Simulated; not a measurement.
Starting geometry of a relaxation of a model of amorphous Hf14O35Si4, as a machine-learned potential (CHGNet) left it. It is a model cell: composition and starting density were chosen by hand, and all elements were melted together. Formal charges leave 2 electrons over.

```yaml
crystal:
  lattice:
    - [8.91219, 0.00000, 0.00000]
    - [0.00000, 8.91219, 0.00000]
    - [0.00000, 0.00000, 8.91219]
  atoms:
    - { symbol: Hf, position: [0.42359, 0.97503, 0.61472] }
    - { symbol: Hf, position: [0.00687, 0.85736, 0.67304] }
    - { symbol: Hf, position: [0.37494, 0.77459, 0.28645] }
    - { symbol: Hf, position: [0.49695, 0.24023, 0.36505] }
    - { symbol: Hf, position: [0.30855, 0.71009, 0.86474] }
    - { symbol: Hf, position: [0.01375, 0.69898, 0.06120] }
    - { symbol: Hf, position: [0.13776, 0.06437, 0.30053] }
    - { symbol: Hf, position: [0.76197, 0.90840, 0.40437] }
    - { symbol: Hf, position: [0.29465, 0.34092, 0.08949] }
    - { symbol: Hf, position: [0.26279, 0.38903, 0.56322] }
    - { symbol: Hf, position: [0.55762, 0.60196, 0.62505] }
    - { symbol: Hf, position: [0.73203, 0.45231, 0.16725] }
    - { symbol: Hf, position: [0.90008, 0.09909, 0.03755] }
    - { symbol: Hf, position: [0.64784, 0.80372, 0.01086] }
    - { symbol: O, position: [0.41180, 0.98892, 0.85196] }
    - { symbol: O, position: [0.11321, 0.17808, 0.09838] }
    - { symbol: O, position: [0.87734, 0.87324, 0.03132] }
    - { symbol: O, position: [0.65659, 0.04219, 0.99002] }
    - { symbol: O, position: [0.23744, 0.60307, 0.38225] }
    - { symbol: O, position: [0.06320, 0.71540, 0.84218] }
    - { symbol: O, position: [0.06106, 0.06140, 0.54162] }
    - { symbol: O, position: [0.63161, 0.80379, 0.24544] }
    - { symbol: O, position: [0.13941, 0.29733, 0.72791] }
    - { symbol: O, position: [0.78813, 0.87379, 0.62447] }
    - { symbol: O, position: [0.50903, 0.40424, 0.18709] }
    - { symbol: O, position: [0.77921, 0.61489, 0.02036] }
    - { symbol: O, position: [0.90583, 0.04132, 0.27521] }
    - { symbol: O, position: [0.34021, 0.54490, 0.71242] }
    - { symbol: O, position: [0.21377, 0.54454, 0.02400] }
    - { symbol: O, position: [0.24780, 0.84355, 0.67425] }
    - { symbol: O, position: [0.37867, 0.18931, 0.57408] }
    - { symbol: O, position: [0.85400, 0.25089, 0.64198] }
    - { symbol: O, position: [0.98604, 0.05140, 0.81820] }
    - { symbol: O, position: [0.15322, 0.84301, 0.19070] }
    - { symbol: O, position: [0.41659, 0.11603, 0.15299] }
    - { symbol: O, position: [0.80661, 0.29757, 0.04386] }
    - { symbol: O, position: [0.48425, 0.43296, 0.49131] }
    - { symbol: O, position: [0.75335, 0.35406, 0.37914] }
    - { symbol: O, position: [0.98613, 0.75882, 0.45767] }
    - { symbol: O, position: [0.42950, 0.27584, 0.92155] }
    - { symbol: O, position: [0.95976, 0.55691, 0.23865] }
    - { symbol: O, position: [0.50420, 0.77559, 0.49814] }
    - { symbol: O, position: [0.54758, 0.71809, 0.81958] }
    - { symbol: O, position: [0.76859, 0.53640, 0.62395] }
    - { symbol: O, position: [0.60851, 0.06145, 0.44936] }
    - { symbol: O, position: [0.02214, 0.45497, 0.49940] }
    - { symbol: O, position: [0.41930, 0.76330, 0.06589] }
    - { symbol: O, position: [0.25704, 0.28086, 0.33167] }
    - { symbol: O, position: [0.31871, 0.96163, 0.39515] }
    - { symbol: Si, position: [0.05364, 0.60442, 0.38930] }
    - { symbol: Si, position: [0.84091, 0.39732, 0.53501] }
    - { symbol: Si, position: [0.48228, 0.10829, 0.97565] }
    - { symbol: Si, position: [0.01570, 0.17494, 0.68393] }
```

Calculation: PBE, scalar-relativistic without spin-orbit coupling (plane waves to 420 eV, PAW). Sampling: the zone centre alone; Fermi-Dirac width 0.02 eV; no spin polarisation. The cell is held.

Neighbours within Hf-Hf 3.34 Å, Hf-O 2.72 Å, Hf-Si 2.89 Å, O-O 1.58 Å, O-Si 2.12 Å, Si-Si 2.60 Å count as bonded. Two cations that share two anions don't count as bonded, nor two that share one unless they lie closer than Hf-Hf 3.25 Å, Hf-Si 2.81 Å, Si-Si 2.38 Å.

Problem. What does the relaxation do?

Solution. The energy falls by 12 meV/atom in 13 steps, and the largest force component goes from 0.72 to 0.021 eV/Å. The calculation finished and met its thresholds. Stress components of up to 2.8 GPa stay. Mean coordination at one set of cut-offs (metal atoms count anions alone where O, N, F or Cl are present): Hf 6.07 to 6.14, O 2.89 to 2.91, Si 4.00 to 4.00. A later run seeded with moments lost them.

Problem. How do the atoms move (Å, apart from the cell's own change and a common shift)?

Solution. 
```tsv
atom	dx	dy	dz
O26	0.24	-0.13	-0.17
O35	-0.25	-0.18	0.01
O22	-0.01	0.29	0.05
Hf14	0.07	-0.24	0.11
O25	-0.01	-0.25	-0.04
Si52	-0.14	-0.17	0.06
O20	0.13	0.16	0.04
O40	-0.14	-0.16	0.02
O36	-0.14	-0.02	-0.16
O45	0.03	0.12	0.16
O42	0.18	0.06	0.06
O15	-0.14	-0.11	-0.01
O30	0.07	-0.11	-0.11
O18	-0.13	-0.08	0.06
Hf7	0.07	-0.09	-0.11
Hf3	0.15	0.00	-0.01
Hf8	0.00	0.13	0.06
O24	0.09	0.08	0.05
Hf13	-0.13	0.01	0.00
O47	0.00	0.12	0.00
O16	-0.10	0.05	-0.02
Hf2	0.10	0.04	-0.04
O23	-0.07	0.08	0.02
O43	0.05	-0.07	0.03
O31	-0.05	0.04	0.07
Hf5	0.07	0.06	0.00
O44	0.01	0.02	-0.09
Hf12	-0.06	0.01	-0.06
O21	0.06	0.04	0.05
O32	0.00	0.02	-0.08
O49	0.05	-0.01	0.07
Si51	0.02	0.02	-0.08
O17	-0.05	-0.03	0.05
O38	0.00	0.03	-0.07
Si50	0.04	0.05	-0.02
O33	-0.04	0.05	0.02
Hf9	-0.06	-0.03	-0.01
Hf6	-0.01	-0.05	-0.04
Hf4	-0.03	0.01	0.04
O41	-0.01	0.04	0.02
O28	0.03	-0.02	0.03
Hf10	-0.03	0.04	0.02
Si53	-0.02	0.04	0.02
O27	0.03	0.04	0.01
O19	0.04	0.00	0.02
O46	0.01	0.03	-0.02
O39	0.03	0.03	0.00
O34	-0.01	-0.03	0.01
Hf1	0.00	0.03	-0.01
O29	0.02	0.02	0.00
O37	0.00	0.01	-0.02
O48	0.00	0.00	0.01
Hf11	0.00	0.00	0.00
```
